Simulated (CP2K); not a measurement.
Checking a run of CP2K on InTe (Fm-3m, 2 atoms in the cell). The aim is a self-consistent single point with DFT LDA (Pade form), GPW, DZVP-MOLOPT-SR-GTH basis, GTH-PADE potentials (GTH_POTENTIALS).

Cell that was meant: a = 4.3558 Å, b = 4.3558 Å, c = 4.3558 Å, α = 60.00°, β = 60.00°, γ = 60.00°.

Part of the input:

```
    &END QS
    &MGRID
      CUTOFF 500
      REL_CUTOFF 5
      NGRIDS 5
    &END MGRID
    &SCF
```

Output (repeated stretches shortened):

```
 GLOBAL| Method name                                                        CP2K
   [... lines left out ...]
                           19                19.000                        1.000

 Number of electrons:                                                         19
 Number of occupied orbitals:                                                 10
 Number of molecular orbitals:                                                14

 Number of orbital functions:                                                 38
 Number of independent orbital functions:                                     38
 SCF WAVEFUNCTION OPTIMIZATION

  Step     Update method      Time    Convergence         Total energy    Change
     1 NoMix/Diag. 0.30E+00      -     0.41321017       -65.1747147287 -6.52E+01
     2 Broy./Diag. 0.30E+00      -     0.05541870       -65.0943896968  8.03E-02
     3 Broy./Diag. 0.30E+00      -     0.05859103       -65.0784562461  1.59E-02
     4 Broy./Diag. 0.30E+00      -     0.00298656       -65.0730944103  5.36E-03
     5 Broy./Diag. 0.30E+00      -     0.00074052       -65.0757295139 -2.64E-03
     6 Broy./Diag. 0.30E+00      -     0.00021637       -65.0725259534  3.20E-03
     7 Broy./Diag. 0.30E+00      -     0.00004408       -65.0712663492  1.26E-03
     8 Broy./Diag. 0.30E+00      -     0.00005656       -65.0713986813 -1.32E-04
     9 Broy./Diag. 0.30E+00      -     0.00000084       -65.0715024475 -1.04E-04
  *** SCF run converged in     9 steps ***

  Overlap energy of the core charge distribution:               0.00000000000792
  Self energy of the core charge distribution:               -107.61256773641414
  Core Hamiltonian energy:                                     31.63935108354795
  Hartree energy:                                              20.06635015705992
  Exchange-correlation energy:                                 -9.16461619096071
  Smearing free energy correction:                             -0.00001976073959
  Fermi energy:                                                 0.20827792458876

  Total energy:                                               -65.07150244751783

                     Mulliken Population Analysis

   [... lines left out ...]
 STRESS|                        x                   y                   z
 STRESS|      x        1.06435146949E+06   1.26162660804E+05   8.92105199720E+04
 STRESS|      y        1.26162660804E+05   9.18671069817E+05   5.15058110138E+04
 STRESS|      z        8.92105199720E+04   5.15058110138E+04   8.82251465522E+05
 STRESS| 1/3 Trace                                             9.55091334945E+05
```

Task: Is this run sound? If not, what is wrong?

Result: The run is not sound. The fault is a REL_CUTOFF that is too low; the CUTOFF of 500 Ry, which sets the finest grid, is the same in the sound input. REL_CUTOFF decides which level of the multigrid each product of Gaussians is put on, and at 5 Ry many land on grids too coarse to resolve them. To fix it, raise REL_CUTOFF to 60 Ry. The run converged in 9 iterations without an error; against the sound input the free energy goes down by 5.99 eV/atom and the pressure goes from -0.83 to 95.51 GPa.

An input that runs soundly differs in these lines (not the only fix; some lines may just follow from the change or write a value another way):
```diff
-      REL_CUTOFF 5
+      REL_CUTOFF 60
```

With that input, the run converged in 9 iterations: free energy E − TS -1758.6966 eV; Fermi level (on the code's own zero) 5.74 eV; pressure -0.83 GPa (DFT LDA (Pade form), GPW, DZVP-MOLOPT-SR-GTH basis, GTH-PADE potentials (GTH_POTENTIALS)).

On the sound input: the starting cell comes from a database of published, mostly measured structures (it also holds non-ambient and calculated ones), without a prior relaxation at this level. Values carry the incompleteness of an atom-centred basis.
